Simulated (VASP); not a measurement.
## Mg3Sb2: stress against strain

Mg3Sb2 (a-la2o3, P-3m1, 26.614 Å³/atom and stress up to 0.02 GPa in the relaxed cell, c along z) under an equal strain ε along x and y, with z held. PBE in VASP (plane waves, PAW), 480 eV, 8×8×4 Γ-centred mesh, Gaussian smearing 0.05 eV; ions are relaxed, or left where forces stay under 0.02 eV/Å, within the symmetry of each cell. Stress is positive for a compressed cell.

Here s stands for strain and y for stress xx.

| strain (%) | stress xx (GPa) |
|---|---|
| -1.50 | 1.76 |
| -1.00 | 1.15 |
| -0.50 | 0.56 |
| 0.00 | 0.02 |
| 0.50 | -0.53 |
| 3.00 | ? |

Question: Fit y against s with a straight line, and predict the withheld value at s = 3.00.

Answer: Means: s -0.50000, y 0.592. About the means, the sum of products is -2.8550 and the sum of squares of s is 2.5000; the slope is their ratio. Least squares gives y = 0.021 - 1.1420·s. Residuals (row less fit): 0.026, -0.013, -0.032, -0.001, 0.020; standard error 0.028 (degrees of freedom: 3). The slope gives the elastic constants C11 + C12 = 114 ± 2 GPa as an average over the fitted rows, which centre on -0.5 % strain (± standard error of the fit only; the curve flattens as the cell is stretched, so the value at zero strain is lower by more than this). At the withheld row, y = 0.021 - 1.1420 × 3.0 = -3.405 GPa. The calculation gives -2.81 GPa, 0.595 GPa above the prediction (13.0 % of the range of y in the table). The row lies outside the fitted rows, so this is an extrapolation. From the scatter of the fitted rows alone, a prediction at this place has a standard error of 0.068 GPa, so the miss is 8.7 times that.

A polynomial of degree 2 through the 10 other runs of the series gives -2.80 there, so most of the miss is curvature that the fit leaves out. This level leaves no gap over 0.05 eV at strain 3.00 %. Spin-orbit coupling is left out, which can shift these values for the heavy elements here. Rows are the converged runs of the series near zero and its far end, less any whose ions stayed unrelaxed beside relaxed ones; series whose fitted rows scatter by over a few per cent of the range, as at a crossing or softening among them, aren't shown in this form. Most that stay on the fit to the last digits aren't either.
